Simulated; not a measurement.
Start from SrTiO3 in the cubic perovskite structure (space group Pm-3m, No. 221; a = 3.936 Å). Axes: x, y, z lie along the cube axes.

Computed with plane-wave PAW DFT at the PBE level (unnamed code 420 eV), without spin-orbit coupling.

Before the change:

| Property | Value |
|---|---|
| Shortest interatomic distance | 196.8 pm |
| Pressure | 0.01 GPa |
| Band gap | 1.84 eV |

It is then changed as follows: tensile biaxial strain of 0.60 % in the plane normal to [001], as in epitaxy on a mismatched substrate; the out-of-plane cell vector and the atoms relax.

**Question.** Predict the new shortest interatomic distance.

**Answer.** The shortest interatomic distance falls by 0.7 pm, from 196.8 pm to 196.1 pm.

**Question.** Predict the new pressure.

**Answer.** The pressure (mean of the normal stresses, compression positive) shrinks by 1.365 GPa (0.01 GPa → -1.36 GPa).

**Question.** Predict the new band gap.

**Answer.** The band gap decreases by 0.03 eV (1.84 eV → 1.81 eV).

**Question.** What happens to the out-of-plane strain?

**Answer.** The out-of-plane strain comes out as -0.37 %.

Whether these cells are dynamically stable was not tested. All final runs are without spin polarisation. Many cubic perovskites are stable only at high temperature; tilts and polar distortions were not tested.
